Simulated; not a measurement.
PbTe in the rock salt structure (space group Fm-3m, No. 225)

```xyz
2
Lattice="0.0000 3.2847 3.2847 3.2847 0.0000 3.2847 3.2847 3.2847 0.0000" Properties=species:S:1:pos:R:3 pbc="T T T"
Te     0.0000     0.0000     0.0000
Pb     3.2847     3.2847     3.2847
```

Computed with DFT with PBE, PAW potentials and a 420 eV plane-wave cutoff, scalar-relativistic without spin-orbit coupling, earlier PAW set. Settings: 9×9×9 k-points, 0.05 eV Fermi–Dirac smearing.

* **Volume per atom**: 35.44 Å³
* **Density**: 7.84 g/cm³
* **Band gap**: 0.83 eV, direct at L
* **Electron mass**: 0.31 mₑ along k, 0.11 mₑ across
* **Hole mass**: 0.50 mₑ along k, 0.092 mₑ across
* **Conduction-band minima along lines from Γ, above the VBM (not necessarily minima in other directions)**: L along ⟨111⟩ 0.83 eV; a point along ⟨110⟩, about 0.5 Å⁻¹ from Γ 1.37 eV; a point along ⟨100⟩, about 0.3 Å⁻¹ from Γ 1.81 eV
* **Total energy**: -9444.850 eV/atom (σ→0; compares only within this code and set-up)

Spin-orbit coupling, missing from the scalar runs, can matter with Pb and Te. Effective masses come from finite differences of ±0.01 Å⁻¹. Along k means along the line from Γ to the band edge. Stability against distortions was not tested.
